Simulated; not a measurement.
Step 5 of the relaxation of N interstitial in corundum, charge −1: positions (Å) and forces (eV/Å). The numbers are results of PBE, PAW (plane waves to 420 eV), not measurements. 2×2×2 Γ-centred k-points, no spin polarisation. The relaxation began from the geometry relaxed at the charge before, with small random moves. Other starts of this defect can end lower.

```
121
Lattice="9.6175 0.0000 0.0000 -4.8088 8.3290 0.0000 0.0000 0.0000 13.1251" Properties=species:S:1:pos:R:3:forces:R:3 pbc="T T T"
Al    -0.1075    -0.1726     1.9342    0.0205    0.0114    0.0370
Al     0.0096    -0.0015     4.6153   -0.0679    0.0039   -0.0791
Al    -0.0045    -0.0167     8.5251   -0.0201   -0.0231    0.0403
Al     0.0255     0.0329    11.2594   -0.1193   -0.0218   -0.1758
Al    -0.0433     2.8223     0.2105    0.3058   -0.5596    0.1653
Al     0.0039     2.7603     4.1129    0.0753   -0.0155   -0.0869
Al    -0.0011     2.7707     6.8036    0.0024   -0.0205   -0.0552
Al    -0.0185     2.7681    10.6587   -0.1533    0.0279    0.0927
Al     2.4323     1.3958     2.4937   -0.1744    0.1327   -0.0065
Al     2.4061     1.3799     6.3212   -0.0163    0.0347   -0.0416
Al     2.4024     1.3747     8.9960    0.0086   -0.0212   -0.0296
Al     2.3585     1.3790    12.8916   -0.4588   -0.5257   -0.0330
O     -0.7482     1.2434     3.2828   -0.0491   -0.1096   -0.0002
O     -1.6806     2.9066     9.8024   -0.0061    0.0232   -0.0349
O     -0.8625     1.5612    11.8878   -0.0236   -0.1116   -0.1356
O     -1.4714     2.7662     5.4633    0.0181    0.0073    0.0079
O      1.4715    -0.0112     3.2961   -0.0411   -0.0326   -0.1185
O      0.7343     1.2705     9.8310    0.0452   -0.0140   -0.0286
O      0.7363     1.4937     5.4696    0.0109    0.0072    0.0664
O     -0.7525     4.0705    12.0217   -0.0319    0.0446   -0.0511
O      1.6640     0.1050     7.6498    0.0112    0.0021    0.0072
O      1.0504     1.9716     1.3947   -0.5197    0.2912    1.0036
O      1.4436     2.7705    12.0101    0.0524    0.0890    0.0356
O      0.7313     4.0501     5.4825   -0.0265    0.0168    0.0381
O      3.1415     0.1414     1.1132    0.0607   -0.1054    0.0262
O      1.6653     2.6556     7.6540    0.0016   -0.0048    0.0109
O      3.3585    -0.0172     9.7963   -0.0282   -0.0030    0.0215
O      1.7181     2.9204     3.3865    0.1195    0.1176    0.0322
O      3.8772     1.3824     7.6506   -0.0047   -0.0123    0.0203
O      3.2287     2.7027     1.1182    0.0333   -0.0797   -0.0829
Al    -2.3998     4.1545     1.9245   -0.0061   -0.0658   -0.0327
Al    -2.4011     4.1530     4.6115    0.0210   -0.0190   -0.0173
Al    -2.4068     4.1547     8.4925   -0.0119    0.0122    0.0211
Al    -2.4229     4.1521    11.1785    0.0084   -0.0182    0.0552
Al    -2.4704     6.9919     0.2456    0.1688   -0.1305    0.0067
Al    -2.4108     6.9286     4.1197    0.0045   -0.0244    0.0133
Al    -2.4067     6.9343     6.8034   -0.0191   -0.0152   -0.0173
Al    -2.3992     6.9146    10.6544   -0.0761   -0.0321   -0.0403
Al    -0.0101     5.5595     2.4139    0.0667   -0.0179    0.0174
Al    -0.0037     5.5432     6.3131   -0.0003   -0.0066   -0.0151
Al    -0.0001     5.5505     8.9880    0.0121   -0.0159    0.0016
Al    -0.0324     5.5814    12.8793    0.0565   -0.1029    0.0171
O     -3.1381     5.4106     3.2927    0.0146    0.0077    0.0012
O     -4.0825     7.0328     9.8137    0.0086    0.0087   -0.0259
O     -3.1567     5.6374    12.0151    0.0150   -0.0300   -0.0316
O     -3.8805     6.9306     5.4644    0.0226   -0.0207    0.0381
O     -0.9258     4.1477     3.2656   -0.0054    0.0284    0.0222
O     -1.6700     5.4290     9.8211    0.0145    0.0133   -0.0062
O     -1.6687     5.6558     5.4622   -0.0021    0.0155    0.0121
O     -3.0404     8.1450    11.8638   -0.1493    0.0296    0.1934
O     -0.7388     4.2719     7.6447   -0.0001    0.0104    0.0230
O     -1.5068     5.5695     1.0911   -0.0174    0.0328   -0.0368
O     -0.9242     6.9307    12.0148   -0.0060    0.0119   -0.0279
O     -1.6676     8.2071     5.4742    0.0052   -0.0009    0.0050
O      0.7128     4.3587     1.0738   -0.0094    0.1552   -0.0327
O     -0.7344     6.8173     7.6436   -0.0096   -0.0022   -0.0157
O      0.9215     4.1601     9.8328    0.0239   -0.0081   -0.0167
O     -0.7448     7.0466     3.2852    0.0094    0.0255    0.0182
O      1.4738     5.5446     7.6543   -0.0113   -0.0042    0.0130
O      0.7002     6.8416     1.0874    0.0350    0.0576    0.0004
Al     4.8110     0.0054     1.9387   -0.0504   -0.0691   -0.0543
Al     4.8096    -0.0102     4.6234    0.0052   -0.0224    0.0208
Al     4.8091    -0.0081     8.4962    0.0174    0.0239    0.0226
Al     4.7887    -0.0082    11.1746    0.0431    0.0141    0.0495
Al     4.8143     2.7535     0.2443   -0.0026   -0.0200   -0.0477
Al     4.8210     2.7664     4.1400   -0.0328    0.0831   -0.0006
Al     4.8085     2.7692     6.8121   -0.0142   -0.0179   -0.0406
Al     4.7943     2.7671    10.6932    0.0401   -0.0034    0.0214
Al     7.2075     1.3669     2.4216    0.0027    0.0312    0.0892
Al     7.2168     1.3780     6.3133    0.0094   -0.0043   -0.0193
Al     7.2122     1.3813     8.9962    0.0044   -0.0128    0.0264
Al     7.1995     1.3580    12.8692   -0.0173    0.0945   -0.0567
O      4.0865     1.2662     3.3099   -0.0393    0.0057   -0.0103
O      3.1306     2.8818     9.8344   -0.0051   -0.0158    0.0008
O      4.0489     1.4918    12.0240    0.0201    0.0174   -0.0487
O      3.3471     2.7716     5.4915    0.0472   -0.0200    0.0565
O      6.2666    -0.0083     3.3032    0.0057    0.0107   -0.0284
O      5.5430     1.2740     9.8358   -0.0183   -0.0110   -0.0280
O      5.5486     1.4914     5.4745    0.0007   -0.0106    0.0092
O      4.0587     4.0459    12.0107   -0.0035   -0.0099    0.0050
O      6.4749     0.1053     7.6467   -0.0045    0.0030    0.0047
O      5.7294     1.3810     1.0928   -0.0058   -0.0095    0.0064
O      6.2600     2.7635    12.0214   -0.0400   -0.0064   -0.0188
O      5.5509     4.0423     5.4741    0.0086   -0.0051    0.0079
O      7.8053     0.0429     1.1330    0.1281   -0.0039    0.0459
O      6.4752     2.6542     7.6461   -0.0055   -0.0058   -0.0005
O      8.1392    -0.0110     9.8261    0.0135   -0.0326   -0.0529
O      6.4837     2.8705     3.2858   -0.0070   -0.0031    0.0110
O      8.6852     1.3781     7.6509    0.0058    0.0146   -0.0098
O      7.9375     2.6379     1.0769   -0.0674    0.0463    0.0142
Al     2.3856     4.1497     1.9319   -0.0587   -0.0552    0.0199
Al     2.4096     4.1628     4.6392   -0.0568   -0.0822   -0.0821
Al     2.3995     4.1537     8.5035    0.0281    0.0491    0.0066
Al     2.3880     4.1591    11.1839   -0.0189    0.0342    0.0358
Al     2.3711     6.9070     0.2411   -0.1337   -0.0545    0.0097
Al     2.3935     6.9271     4.1296    0.0223    0.0099   -0.0394
Al     2.4068     6.9325     6.8087   -0.0141    0.0059   -0.0036
Al     2.4089     6.9496    10.6872   -0.0102   -0.0138    0.0141
Al     4.8154     5.4707     2.4234   -0.0203   -0.0390    0.0682
Al     4.8081     5.5438     6.3157    0.0363    0.0361    0.0144
Al     4.8023     5.5450     8.9978   -0.0286   -0.0082   -0.0044
Al     4.8011     5.5182    12.8756    0.0340   -0.0557   -0.0259
O      1.6616     5.4428     3.2810   -0.0235    0.0416    0.0120
O      0.7405     7.0460     9.8281   -0.0134   -0.0164   -0.0263
O      1.6604     5.6655    12.0243   -0.0038    0.0084   -0.0452
O      0.9312     6.9308     5.4720   -0.0112    0.0031    0.0254
O      3.8868     4.1576     3.3122    0.0451   -0.0257   -0.0209
O      3.1315     5.4332     9.8437    0.0114   -0.0070   -0.0348
O      3.1379     5.6598     5.4776    0.0025   -0.0115    0.0031
O      1.6491     8.2039    12.0107   -0.0075   -0.0437   -0.0055
O      4.0701     4.2715     7.6569   -0.0064   -0.0085    0.0160
O      3.3125     5.5218     1.0870    0.0123   -0.0165    0.0078
O      3.8794     6.9489    12.0492    0.0211    0.0330   -0.0483
O      3.1436     8.2038     5.4629   -0.0064   -0.0136    0.0303
O      5.5540     4.2116     1.0969   -0.0171    0.0343    0.0049
O      4.0693     6.8181     7.6475    0.0036   -0.0129   -0.0112
O      5.7299     4.1522     9.8329   -0.0062    0.0041   -0.0320
O      4.0669     6.9999     3.2840   -0.0284   -0.0259    0.0556
O      6.2810     5.5412     7.6443    0.0028    0.0072   -0.0189
O      5.5217     6.6512     1.1095    0.0287    0.1114    0.0488
N      0.6614     0.7521     0.6154    0.9925    1.0091   -0.7367
```

The cell's energy here lies 0.88 eV above the relaxed end, reached after 11 steps.
